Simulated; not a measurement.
We consider L1₂ (Cu3Au-type) Cu3Au, described by r²SCANh (plane waves, PAW).

Settings: plane-wave cutoff 520 eV, 8×8×8 k mesh, Fermi–Dirac smearing 0.05 eV, no spin polarisation, scalar-relativistic PAW data made under PBE.

Computed at the level's own relaxed cell.

**Question.** What does this level give for the volume per atom, bulk modulus B0, equilibrium lattice constant a and pressure derivative B′ of the bulk modulus?

**Answer.** 
* **volume per atom**: 13.08 Å³/atom
* **bulk modulus B0**: 155 GPa
* **equilibrium lattice constant a**: 3.740 Å
* **pressure derivative B′ of the bulk modulus**: 5.1

Measured, for comparison: equilibrium volume per atom 13.18 Å³/atom, lattice constant a 3.75 Å (temperature not stated, no zero-point or thermal correction; as tabulated in Nepal et al. (2019), arXiv:1905.09348). Computed (rounded) less measured: equilibrium volume per atom -0.8 %, lattice constant a -0.3 %. A static lattice is as a rule a little smaller and stiffer than an uncorrected measurement, which narrows the difference in the equilibrium volume per atom and would widen misses of the other sign.

Note: the run has no spin polarisation, so it can have missed a magnetic state.

Spin–orbit coupling is not included; it can shift volumes and moduli of such heavy elements.

Computed values are for the static lattice.

The program is an electronic-structure code.
